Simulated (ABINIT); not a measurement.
# σxx against uniaxial strain in zinc-blende BN (space group 216): C11 (ABINIT, PBE)

```xyz
2
Lattice="0.0000 1.8118 1.8118 1.7846 0.0000 1.8118 1.7846 1.8118 0.0000" Properties=species:S:1:pos:R:3 pbc="T T T"
B      0.0000     0.0000     0.0000
N      2.6769     2.7177     2.7177
```

Method of the run: PBE, norm-conserving pseudopotentials (PseudoDojo nc-sr-05 PBE standard) (plane waves; ABINIT 10.0.3). Settings: pseudos = [B.upf, N.upf]; ecut = 110 Ry; occopt = 3; tsmear = 0.00036749 Ha; ngkpt = 18 18 18; nshiftk = 1; shiftk = 0 0 0; potentials = PseudoDojo nc-sr-05 PBE standard; nband = 9; kptopt = 1; nstep = 60; toldfe = 1e-09 Ha. The cell above is the first row's. The rows stretch one cube axis (x) by the strain ε and hold the other two. Stress is positive in tension. In all rows fractional positions and the k mesh are held.

```csv
ε (%),σxx (GPa)
-1.5,?
-1.0,-7.88
-0.5,-3.91
0.0,0.01
0.5,3.88
1.0,7.72
1.5,11.51
2.0,15.25
```

Using a parabola, estimate the missing σxx at ε = -1.5 from the other rows, showing the fit.

Least squares gives σxx = 0.009 + 7.7986·ε - 0.0886·ε². Residuals (row less fit): -0.002, 0.002, 0.001, -0.006, 0.001, 0.002, -0.002; standard error 0.004 (degrees of freedom: 4). The slope at ε = 0, 7.7986 GPa per cent, gives C11 ≈ 100 × 7.7986 = 780 GPa, for the static lattice. At the withheld row, σxx = 0.009 + 7.7986 × (-1.5) - 0.0886 × (-1.5)² = -11.888 GPa. The calculation gives -11.88 GPa, 0.008 GPa above the prediction (under 0.05 % of the range of σxx in the table). The row lies outside the fitted rows, so this is an extrapolation. From the scatter of the fitted rows alone, a prediction at this place has a standard error of 0.007 GPa, so the miss is 1.1 times that.

Carrying the step between the two nearest rows on in a straight line would have given -11.85, off by 0.03; series whose last step already gives the withheld value aren't shown. The reference cell has the volume at which an earlier scan in this program and functional put its minimum by a fit. The runs keep the symmetry of the cell, so they don't test it for distortions. The unstrained cell stands at a pressure of -0.01 GPa, and the constants belong to that pressure. By symmetry this strain leaves no force on the atoms; the largest in the rows is 0.000 eV/Å. Cutoffs and mesh are single choices, not tested for convergence of this quantity. Series with a scatter that would blur these digits, or in which a gap closes, are not shown. Strain series were run only where this level's volume lies within 10 % of a first guess from the measured size.
